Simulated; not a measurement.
## TlI (Cmcm, No. 63)

Level of theory: r²SCAN+rVV10 (PAW).

Numerical settings: plane-wave cutoff 500 eV, 10×10×8 k mesh (along the axes of the cell as run), Fermi–Dirac smearing 0.05 eV, scalar-relativistic PAW data made under PBE.

Cell (relaxed at this level):

```cif
data_I2Tl2
_chemical_formula_sum 'Tl2 I2'
_space_group_name_H-M_alt 'P 1'
_space_group_IT_number 1
_cell_length_a 6.82180
_cell_length_b 6.82180
_cell_length_c 5.17295
_cell_angle_alpha 90.000
_cell_angle_beta 90.000
_cell_angle_gamma 140.632
loop_
_space_group_symop_operation_xyz
  'x, y, z'
loop_
_atom_site_label
_atom_site_type_symbol
_atom_site_fract_x
_atom_site_fract_y
_atom_site_fract_z
_atom_site_occupancy
Tl1 Tl 0.39605 0.60395 0.75000 1
Tl2 Tl 0.60395 0.39605 0.25000 1
I1 I 0.13797 0.86203 0.75000 1
I2 I 0.86203 0.13797 0.25000 1
```

```json
{
 "band_gap": "2.42 eV (on the SCF k mesh)"
}
```

Spin–orbit coupling is not included; with these elements it can move the gap by several tenths of an eV or more.

Computed values are for the static lattice.

It cost very roughly 6 core-minutes of CPU time.

The program is a code for electronic structure.
